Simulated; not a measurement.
Worked example: relaxation of the atoms of BN (R3m, 2 atoms in the cell).

Computed with LDA (PW92), default PAW files made with PBE (plane waves).

The change in words: one atom moved by 0.15 angstrom; relax: default → atoms; relax.f_tol: default → 0.1 eV/Å. Reference geometry:
```xyz
2
Lattice="1.2474 0.7202 3.3628 -1.2474 0.7202 3.3628 0.0000 -1.4403 3.3628" Properties=species:S:1:pos:R:3 pbc="T T T"
B      0.0000     0.0000    10.0851
N      0.0000     0.0000     3.3571
```

Reference input (self-consistent single point, DFT, LDA (PW92), plane waves, default PAW files made with PBE): basis.ecutwfc = 420 eV; kpoints.mp_grid.grid = 12 12 12; hamiltonian.xc = lda; hamiltonian.pseudopotentials = {kind: paw} (the program's default PAW files); scf.occupations.method = fixed. This run's input differs from it in these lines:

```diff
@@ -6,3 +6,3 @@
   atoms:
-    - { symbol: B, position: [0.999670, 0.999670, 0.999670] }
+    - { symbol: B, position: [1.014539, 1.014539, 1.014538] }
     - { symbol: N, position: [0.332763, 0.332763, 0.332763] }
@@ -17,2 +17,4 @@
   occupations: { method: fixed }
+relax:
+  f_tol: 0.1
 output:
```

Output (repeated stretches shortened):

```
   [... SCF lines of the steps left out ...]
relax step   1: F+E_penalty+E_count = -526.19581726 eV  Δ(F+E_penalty+E_count) = +0.000e0 eV  max|allowed force component| = 1.989e0 eV/Å  Δτ_max = 0.0000 Å  (6 SCF iters, dr2 threshold 1.00e-4 eV, accepted)
relax step   2: F+E_penalty+E_count = -526.34492538 eV  Δ(F+E_penalty+E_count) = -1.491e-1 eV  max|allowed force component| = 9.295e-3 eV/Å  Δτ_max = 0.0754 Å  (5 SCF iters, dr2 threshold 1.00e-4 eV, accepted)
relax step   3: F+E_penalty+E_count = -526.34492539 eV  Δ(F+E_penalty+E_count) = -1.349e-8 eV  max|allowed force component| = 9.166e-3 eV/Å  Δτ_max = 0.0000 Å  (2 SCF iters, accepted)
the relaxation is at rest under the 6 symmetry operations that the run kept from its start: a minimum is not shown …
Stability not checked: this state was not tested for a lower state beside it, because too few of the mixer's solves of this state at the end of the SCF gave a …
Free energy (F): -526.344925 eV
Internal energy: -526.344925 eV  (E = F + TS)
E sigma→0 (E₀):  -526.344925 eV
Fermi energy:    4.364698 eV
--- Forces (eV/Å), atoms counted from 1 ---
  atom   1  B      0.00000000    -0.00000000     0.00920595
  atom   2  N      0.00000000     0.00000000    -0.00912542
   [... lines left out ...]
--- Relaxed structure (3 steps of the walk, 3 accepted, 0 SCFs on fresh bases) ---
  F+E_penalty+E_count = -526.34492539 eV   max|allowed force component| = 9.166e-3 eV/Å
  atoms:
    - { symbol: B, position: [1.007065267046184, 1.007065267046184, 1.0070652670461844] }
    - { symbol: N, position: [0.3402363996204828, 0.3402363996204828, 0.34023639962048285] }
```

The run converged.  The full log also holds: “iter 5 did not close the SCF: its close was put off for the readings that it lacked (scf_convergence_deferred on its scf_iter line)”.

Summary of the result:
- Free energy E − TS (on the zero of these files): -526.3449 eV
- Top of the valence band (on the code's own zero): 4.36 eV
- Gap on the k-point mesh: 4.12 eV
- Pressure: -2.11 GPa
- Largest force (vector length): 0.009 eV/Å
- Relaxation steps: 3

The starting cell comes from a database of computed structures (which also holds hypothetical and non-ambient phases and stackings), without a prior relaxation at this level. Its lattice was rescaled by up to half a per cent. For this run, on top of that: one atom moved by 0.15 angstrom. The relaxation keeps the symmetry of its start, so its end need not be a minimum. The program's pressure includes its estimate of the finite-basis (Pulay) stress. Without the estimate this run gives -2.87 GPa.

Keys are those of the program.
